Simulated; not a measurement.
MgO: response to strain

Take MgO in the rock salt structure (space group Fm-3m, No. 225; a = 4.2537 Å) as the base. Axes: x, y, z lie along the cube axes.

Strains are applied to the cell and any free atomic positions relax.

Calculations: PBE, no SOC.

Candidates:
(a) uniaxial strain ε_zz = −1.50 %
(b) uniaxial strain ε_zz = −2.50 %
(c) uniaxial strain ε_zz = −3.00 %

Notes on the quantities. energy relative to the base: free energy F.

Order them by energy relative to the base, lowest first.

(a) uniaxial strain ε_zz = −1.50 % (+1.9 meV/atom), (b) uniaxial strain ε_zz = −2.50 % (+5.6 meV/atom), (c) uniaxial strain ε_zz = −3.00 % (+8.2 meV/atom)

No phonon test of stability was made.
